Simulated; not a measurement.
We consider BeAlNO (model structure, started from the AlSiCN type, P3m1, No. 156, 4 atoms in the cell), described by dielectric-dependent PBEsol hybrid (PAW).

Numerical settings: plane-wave cutoff 460 eV, 9×9×6 k mesh (along the axes of the cell as run), Fermi–Dirac smearing 0.01 eV, exact-exchange fraction 0.262 as found, scalar-relativistic PAW data made under PBE.

Cell (relaxed with PBEsol):

```cif
data_AlBeNO
_chemical_formula_sum 'Al1 Be1 O1 N1'
_space_group_name_H-M_alt 'P3m1'
_space_group_IT_number 156
_space_group_name_Hall 'P 3 -2"'
_cell_length_a 2.98434
_cell_length_b 2.98434
_cell_length_c 4.65236
_cell_angle_alpha 90.000
_cell_angle_beta 90.000
_cell_angle_gamma 120.000
loop_
_atom_site_label
_atom_site_type_symbol
_atom_site_symmetry_multiplicity
_atom_site_Wyckoff_symbol
_atom_site_fract_x
_atom_site_fract_y
_atom_site_fract_z
_atom_site_occupancy
Al1 Al 1 b 0.33333 0.66667 0.51127 1
Be1 Be 1 c 0.66667 0.33333 0.99165 1
O1 O 1 b 0.33333 0.66667 0.11306 1
N1 N 1 c 0.66667 0.33333 0.63401 1
```

**Question.** Predict the band gap.

**Answer.** 
- band gap: 6.73 eV (on the SCF k mesh)

Note: the relaxation could raise the start's symmetry but not lower it, so the cell can be a saddle point; cell and atoms aren't relaxed at this level (largest force component 0.20 eV/Å, pressure -4.6 GPa).

A model structure was made by putting elements into a prototype or built by hand; it is no filed structure, need not be a known phase, and can be a saddle point held by its symmetry.
